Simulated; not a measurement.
Base system: HfN in the rock salt structure (space group Fm-3m, No. 225; a = 4.5483 Å; relaxed with 0.1 eV smearing). Axes: x, y, z lie along the cube axes.

Calculations: PBE (PAW, no spin-orbit coupling), earlier PAW set.

Strains are applied to the cell and any free atomic positions relax.

One change was made to it. Results:

```json
[
 {"quantity": "energy relative to the base (free energy F)", "base": "0 meV/atom", "after": "+13 meV/atom"},
 {"quantity": "pressure", "base": "0.0 GPa", "after": "10.1 GPa"}
]
```

Q: What was done to the base?
(A) isotropic strain −1.18 %
(B) uniaxial strain ε_zz = −1.49 %
(C) strain tensor (xx, yy, zz, yz, xz, xy) = (−0.19, +0.31, +0.21, −0.78, +1.12, −0.23) %
(D) tensor shear ε_yz = +3.42 %

A: A, isotropic strain −1.18 %. For comparison, the energy relative to the base in the other runs: tensor shear ε_yz = +3.42 % gives +20 meV/atom; strain tensor (xx, yy, zz, yz, xz, xy) = (−0.19, +0.31, +0.21, −0.78, +1.12, −0.23) % gives +3.6 meV/atom; uniaxial strain ε_zz = −1.49 % gives +4.9 meV/atom.

Stability against distortions was not tested. The final runs are not spin-polarised. An odd electron count without spin: HfN.
